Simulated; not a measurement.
Starting structure for the (110) surface of cubic HfO2 (a high-symmetry phase, unstable at 0 K and held by its symmetry) in its 1x1 cell (cut with top plane Hf + 2 O, bottom plane Hf + 2 O), outermost plane spacing 1.80 Å in the ideal cut.

```yaml
crystal:
  lattice:
    - [3.60452, 0.00000, 0.00000]
    - [0.00000, 5.09755, 0.00000]
    - [0.00000, 0.00000, 27.00000]
  atoms:
    - { symbol: Hf, position: [0.50000, 0.50000, 0.29975] }
    - { symbol: O, position: [0.00000, 0.75000, 0.29975] }
    - { symbol: O, position: [0.00000, 0.25000, 0.29975] }
    - { symbol: Hf, position: [0.00000, 0.00000, 0.36650] }
    - { symbol: O, position: [0.50000, 0.25000, 0.36650] }
    - { symbol: O, position: [0.50000, 0.75000, 0.36650] }
    - { symbol: Hf, position: [0.50000, 0.50000, 0.43325] }
    - { symbol: O, position: [0.00000, 0.75000, 0.43325] }
    - { symbol: O, position: [0.00000, 0.25000, 0.43325] }
    - { symbol: Hf, position: [0.00000, 0.00000, 0.50000] }
    - { symbol: O, position: [0.50000, 0.25000, 0.50000] }
    - { symbol: O, position: [0.50000, 0.75000, 0.50000] }
    - { symbol: Hf, position: [0.50000, 0.50000, 0.56675] }
    - { symbol: O, position: [0.00000, 0.75000, 0.56675] }
    - { symbol: O, position: [0.00000, 0.25000, 0.56675] }
    - { symbol: Hf, position: [0.00000, 0.00000, 0.63350] }
    - { symbol: O, position: [0.50000, 0.25000, 0.63350] }
    - { symbol: O, position: [0.50000, 0.75000, 0.63350] }
    - { symbol: Hf, position: [0.50000, 0.50000, 0.70025] }
    - { symbol: O, position: [0.00000, 0.75000, 0.70025] }
    - { symbol: O, position: [0.00000, 0.25000, 0.70025] }
```

These are PBE (plane waves to 420 eV, PAW) values and carry that method's errors.

Slab: 21 atoms, Hf7O14, 10.8 Å thick at the start; k 7x5x1, smearing 0.025 eV, dipole-corrected; all atoms relaxed; start symmetry kept, larger cells not searched; no spin, no spin-orbit, no U.

Task: Which atoms move most when this structure relaxes, how far, and what energy is gained?

Result: the energy falls by 1.55 eV. Moves over a fifth of the largest (Å, atoms counted from 1):

```json
[
 {"atom": "Hf1", "Δx": "0.00", "Δy": "0.00", "Δz": "0.23"},
 {"atom": "Hf19", "Δx": "0.00", "Δy": "0.00", "Δz": "-0.23"},
 {"atom": "Hf4", "Δx": "0.00", "Δy": "0.00", "Δz": "-0.20"},
 {"atom": "Hf16", "Δx": "0.00", "Δy": "0.00", "Δz": "0.20"},
 {"atom": "O2", "Δx": "0.00", "Δy": "-0.05", "Δz": "-0.03"},
 {"atom": "O3", "Δx": "0.00", "Δy": "0.05", "Δz": "-0.03"},
 {"atom": "Hf7", "Δx": "0.00", "Δy": "0.00", "Δz": "0.06"},
 {"atom": "Hf13", "Δx": "0.00", "Δy": "0.00", "Δz": "-0.06"},
 {"atom": "O20", "Δx": "0.00", "Δy": "-0.05", "Δz": "0.03"},
 {"atom": "O21", "Δx": "0.00", "Δy": "0.05", "Δz": "0.03"}
]
```

Path of the relaxation:

```json
[
 {"step": "1", "E − E_final (eV)": "1.552", "largest force component (eV/Å)": "4.225"},
 {"step": "2", "E − E_final (eV)": "0.294", "largest force component (eV/Å)": "1.435"},
 {"step": "3", "E − E_final (eV)": "0.081", "largest force component (eV/Å)": "0.757"},
 {"step": "4", "E − E_final (eV)": "0.002", "largest force component (eV/Å)": "0.108"},
 {"step": "5", "E − E_final (eV)": "0.000", "largest force component (eV/Å)": "0.038"},
 {"step": "6", "E − E_final (eV)": "0.000", "largest force component (eV/Å)": "0.012"}
]
```
